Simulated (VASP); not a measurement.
Mg2Ge: energy against strain

Mg2Ge (antifluorite, Fm-3m, 21.395 Å³/atom and stress up to 0.05 GPa in the relaxed cell, cube axes along x, y and z) under a strain ε along a cube axis (axis z), the other axes held. PBEsol in VASP (plane waves, PAW), 480 eV, 8×8×8 Γ-centred mesh, Gaussian smearing 0.05 eV; ions are relaxed, or left where forces stay under 0.02 eV/Å, within the symmetry of each cell.

Here s stands for strain and y for E less E0.

```
strain (%)  E less E0 (meV/atom)
----------  --------------------
-3.00                          ?
-1.50                       1.97
-1.00                       0.93
-0.50                       0.27
0.00                        0.00
0.50                        0.10
1.00                        0.58
1.50                        1.42
```

Using a parabola, estimate the missing y at s = -3.00 from the other rows, showing the fit.

Least squares gives y = -0.001 - 0.1800·s + 0.7543·s². Residuals (row less fit): 0.004, -0.003, -0.008, 0.001, 0.002, 0.007, -0.006; standard error 0.007 (degrees of freedom: 4). Twice the quadratic coefficient over the volume, 2 × 0.7543 meV × 10⁴ × 0.1602 / 21.395 Å³, is the elastic constant C11 = 113.0 ± 0.4 GPa (± standard error of the fit, which holds the terms cut off). At the withheld row, y = -0.001 - 0.1800 × (-3.0) + 0.7543 × (-3.0)² = 7.328 meV/atom. The calculation gives 7.55 meV/atom, 0.222 meV/atom above the prediction (2.9 % of the range of y in the table). The row lies outside the fitted rows, so this is an extrapolation. From the scatter of the fitted rows alone, a prediction at this place has a standard error of 0.025 meV/atom, so the miss is 8.9 times that.

A polynomial of degree 3 through the 12 other runs of the series gives 7.52 there, so most of the miss is curvature that the fit leaves out. This level leaves no gap over 0.05 eV at strain -3.00, -1.50, -1.00, -0.50, 1.50 %. Rows are the converged runs of the series near zero and its far end, less any whose ions stayed unrelaxed beside relaxed ones; series whose fitted rows scatter by over a few per cent of the range, as at a crossing or softening among them, aren't shown in this form. Most that stay on the fit to the last digits aren't either.
